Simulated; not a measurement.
**Response to strain in SiS2**

Start from SiS$_{2}$ (space group I-42d, No. 122; a = 5.5546 Å, c = 8.6963 Å). Axes: x, y, z lie along a, b, c of the conventional cell.

Strains are applied to the cell and any free atomic positions relax; under biaxial strain the out-of-plane vector relaxes too.

All numbers come from r2SCAN, PAW, 500 eV (scalar-relativistic without spin-orbit coupling).

Candidates:
(a) biaxial strain −1.71 %, plane normal [001], relaxed out of plane
(b) uniaxial strain ε_yy = +0.69 %
(c) strain tensor (xx, yy, zz, yz, xz, xy) = (+2.14, −0.37, −2.02, +1.33, −0.10, +0.53) %

Notes on the quantities. energy relative to the base: free energy F.

Question: Order them by energy relative to the base, highest first.

Answer: (c) strain tensor (xx, yy, zz, yz, xz, xy) = (+2.14, −0.37, −2.02, +1.33, −0.10, +0.53) % (+4.1 meV/atom), (a) biaxial strain −1.71 %, plane normal [001], relaxed out of plane (+1.0 meV/atom), (b) uniaxial strain ε_yy = +0.69 % (+0.2 meV/atom)

No phonon test of stability was made.
